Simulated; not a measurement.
A structure of WSi2N4 on WSi2N4 on WSi2N4 (facing N atop N, which symmetry holds and which is mostly a maximum against sliding) off equilibrium:

```yaml
crystal:
  lattice:
    - [2.89919, 0.00000, 0.00000]
    - [-1.44959, 2.51077, 0.00000]
    - [0.00000, 0.00000, 45.20000]
  atoms:
    - { symbol: N, position: [0.66666, 0.33333, 0.19912] }
    - { symbol: Si, position: [0.00000, 0.00000, 0.21018] }
    - { symbol: N, position: [0.00000, 0.00000, 0.24889] }
    - { symbol: W, position: [0.33333, 0.66667, 0.27655] }
    - { symbol: N, position: [0.00000, 0.00000, 0.30420] }
    - { symbol: Si, position: [0.00000, 0.00000, 0.34292] }
    - { symbol: N, position: [0.66666, 0.33333, 0.35398] }
    - { symbol: N, position: [0.66666, 0.33333, 0.42257] }
    - { symbol: Si, position: [0.33333, 0.66667, 0.43363] }
    - { symbol: N, position: [0.33333, 0.66667, 0.47235] }
    - { symbol: W, position: [0.00000, 0.00000, 0.50000] }
    - { symbol: N, position: [0.33333, 0.66667, 0.52765] }
    - { symbol: Si, position: [0.33333, 0.66667, 0.56637] }
    - { symbol: N, position: [0.66666, 0.33333, 0.57743] }
    - { symbol: N, position: [0.66666, 0.33333, 0.64602] }
    - { symbol: Si, position: [0.00000, 0.00000, 0.65708] }
    - { symbol: N, position: [0.00000, 0.00000, 0.69580] }
    - { symbol: W, position: [0.33333, 0.66667, 0.72345] }
    - { symbol: N, position: [0.00000, 0.00000, 0.75111] }
    - { symbol: Si, position: [0.00000, 0.00000, 0.78982] }
    - { symbol: N, position: [0.66666, 0.33333, 0.80088] }
```

Computed with PBE+D3(BJ) (plane waves to 420 eV, PAW). No spin–orbit coupling. Its k-point mesh 12×12×1, Fermi–Dirac width 0.01 eV. A dipole correction is on.

What forces act on the atoms (eV/Å, in the order given)?


| atom | Fx | Fy | Fz |
|---|---|---|---|
| N1 | 0.000 | 0.000 | -0.103 |
| Si2 | 0.000 | 0.000 | 0.343 |
| N3 | 0.000 | 0.000 | -0.271 |
| W4 | 0.000 | 0.000 | 0.017 |
| N5 | 0.000 | 0.000 | 0.285 |
| Si6 | 0.000 | 0.000 | -0.386 |
| N7 | 0.000 | 0.000 | -0.041 |
| N8 | 0.000 | 0.000 | 0.041 |
| Si9 | 0.000 | 0.000 | 0.387 |
| N10 | 0.000 | 0.000 | -0.283 |
| W11 | 0.000 | 0.000 | 0.000 |
| N12 | 0.000 | 0.000 | 0.283 |
| Si13 | 0.000 | 0.000 | -0.387 |
| N14 | 0.000 | 0.000 | -0.041 |
| N15 | 0.000 | 0.000 | 0.041 |
| Si16 | 0.000 | 0.000 | 0.386 |
| N17 | 0.000 | 0.000 | -0.285 |
| W18 | 0.000 | 0.000 | -0.017 |
| N19 | 0.000 | 0.000 | 0.271 |
| Si20 | 0.000 | 0.000 | -0.343 |
| N21 | 0.000 | 0.000 | 0.103 |
